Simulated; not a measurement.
Structure of liquid or glassy (it is in mid-quench) Se₅₄I₄ (periodic cell): The frame is taken from the quench, at a set temperature of 833 K (mean kinetic temperature of the ramp that ends there 900 K), run with the CHGNet potential and a short-range wall. The volume is set by the preparation, not predicted. It is a model cell: composition and starting density were chosen by hand, and all elements were melted together. Levels lie close to the Fermi energy in this frame, and no moments were tried. The stretch lasted under a few ps.

```xyz
58
Lattice="12.1009 0.0000 0.0000 0.0000 12.1009 0.0000 0.0000 0.0000 12.1009" Properties=species:S:1:pos:R:3 pbc="T T T"
Se     6.3759     0.2458     5.7595
Se    10.9445     0.3373     7.8136
Se     5.6881     8.6298     7.4812
Se     5.7820     0.1083    11.0453
Se     9.7429     6.4465    10.5061
Se     3.3333     7.9279     1.7876
Se     4.7296     4.1426     6.3086
Se    11.5798     4.4700     9.7925
Se     2.9884     8.2497     7.1745
Se     0.6403     5.7956     1.8688
Se     5.4917     8.2991    11.6998
Se     4.5328    10.7698     7.8744
Se     3.8884     9.9094     5.7167
Se     0.2028     9.6198    12.0825
Se     9.3558    10.2020     4.2196
Se     6.3083     2.1289    11.9291
Se     0.4805     0.0856     0.6870
Se     1.4671     0.1885     5.2450
Se     2.3819     4.8385     9.4940
Se     8.6938     9.9972     2.0733
Se     2.2985     4.5529     2.6344
Se    10.0467     7.8087     3.2473
Se     3.6358     2.9214     4.7411
Se     4.8195    10.4385     2.0855
Se     8.5315     2.3404     3.3468
Se    10.6623     3.4954     3.3259
Se    10.7520    10.3763     8.8227
Se     9.0481     9.2500     7.6992
Se     2.4740     2.8910     7.6776
Se     8.3277     6.4965     4.5992
Se     1.4117    12.0162     7.7383
Se     2.2020    10.3880    10.8997
Se     0.5820     6.5832     7.7509
Se    10.7736     1.8917     0.1315
Se     0.0095     9.9675     4.6882
Se     2.3040     6.5029    11.9419
Se    11.0407    12.0152     5.2309
Se     7.6255     7.8434     2.6405
Se     7.9830     3.2912     5.3535
Se    11.9426     7.6324    10.4168
Se     7.2796    11.8896     9.3511
Se     5.8460     1.1420     3.6622
Se     3.8451     1.3468     9.3002
Se     0.1864     1.2906    10.5268
Se     6.3662    10.2258     4.8420
Se     2.7696     4.1471    11.6461
Se    11.0007     4.8672     7.5771
Se     5.4636     2.9366     9.6594
Se     2.7789    10.2827     2.6889
Se     0.8805     3.8584     4.8918
Se     7.4462     8.9977     9.3911
Se     5.5532     6.7171    10.0920
Se     0.0181     6.0647     5.5644
Se     6.6093     6.1048    12.0075
I      9.6535     4.4484     1.1003
I      2.8234     1.1972     0.8839
I      7.7195     2.9464     8.2341
I      5.2445     6.3082     4.3067
```

Computed with PBE-D3(BJ), scalar-relativistic without spin-orbit coupling, PAW (unnamed code default set, large-core I and Se) (plane waves to 420 eV). Sampling: one k-point at (1/4, 1/4, 1/4); Fermi-Dirac width 0.1 eV; no spin polarisation. One k-point is coarse where levels lie close to the Fermi energy, as here: forces can move by some tenths of an eV/Å on a denser mesh.

Question: What static pressure (without the ions' kinetic part) does the frame have on this sampling and cutoff?

Answer: 1.74 GPa

Question: List the forces that the calculation returns.

Answer: 
| atom | Fx | Fy | Fz |
|---|---|---|---|
| Se1 | 0.14 | 0.27 | -0.04 |
| Se2 | -0.14 | 1.28 | 0.17 |
| Se3 | 0.53 | -0.56 | 1.60 |
| Se4 | -0.63 | -1.69 | 0.55 |
| Se5 | 0.99 | 0.35 | 0.23 |
| Se6 | -0.41 | 0.25 | -0.25 |
| Se7 | -0.61 | 0.12 | 0.04 |
| Se8 | -0.73 | -0.64 | 1.25 |
| Se9 | -1.19 | -1.18 | 0.12 |
| Se10 | -1.12 | 1.29 | -0.61 |
| Se11 | -0.46 | 1.20 | 1.22 |
| Se12 | 0.33 | 0.78 | 0.32 |
| Se13 | -1.10 | 0.45 | -0.76 |
| Se14 | 0.92 | 0.22 | -0.64 |
| Se15 | -0.29 | -0.15 | 1.26 |
| Se16 | 0.25 | 1.01 | 0.63 |
| Se17 | -0.78 | 0.10 | 0.07 |
| Se18 | 1.03 | 0.03 | 1.26 |
| Se19 | -0.12 | 0.01 | -1.49 |
| Se20 | -0.42 | 1.96 | -2.12 |
| Se21 | 0.83 | -0.94 | 0.92 |
| Se22 | 0.62 | -1.82 | 0.43 |
| Se23 | 0.54 | -0.69 | -0.57 |
| Se24 | 3.11 | 0.48 | -0.78 |
| Se25 | -0.54 | -0.73 | 0.06 |
| Se26 | 0.69 | 0.14 | -0.27 |
| Se27 | 0.51 | -1.04 | 0.48 |
| Se28 | 0.25 | -0.10 | -0.67 |
| Se29 | 0.51 | 0.28 | 0.49 |
| Se30 | 0.02 | -0.56 | -0.12 |
| Se31 | 0.76 | -0.04 | -0.69 |
| Se32 | -0.75 | -0.97 | -0.01 |
| Se33 | 0.98 | 1.31 | -0.04 |
| Se34 | 0.31 | -0.51 | 0.31 |
| Se35 | -0.34 | 0.14 | -0.22 |
| Se36 | 0.33 | 0.26 | 0.41 |
| Se37 | -0.28 | 0.73 | -0.44 |
| Se38 | -0.34 | -0.97 | 0.10 |
| Se39 | -0.25 | 0.63 | 0.29 |
| Se40 | -1.28 | 0.00 | -0.02 |
| Se41 | 0.51 | -0.70 | -0.44 |
| Se42 | -0.48 | 0.71 | -0.33 |
| Se43 | -0.90 | -0.31 | -0.51 |
| Se44 | -0.22 | 0.15 | -0.73 |
| Se45 | 0.78 | -0.35 | -0.09 |
| Se46 | 0.19 | -0.45 | 0.90 |
| Se47 | -0.61 | -1.08 | 0.65 |
| Se48 | -0.16 | 1.55 | 0.46 |
| Se49 | -2.91 | -0.81 | 0.93 |
| Se50 | 0.57 | -0.13 | 0.49 |
| Se51 | -0.11 | 0.02 | -0.17 |
| Se52 | -0.81 | -1.01 | -2.84 |
| Se53 | 0.14 | 0.58 | -2.60 |
| Se54 | 0.87 | -0.42 | 1.49 |
| I55 | -0.43 | 1.23 | -0.50 |
| I56 | 0.85 | 0.39 | 0.60 |
| I57 | 0.92 | -0.03 | -0.10 |
| I58 | -0.06 | -0.08 | 0.30 |
(forces in eV/Å)
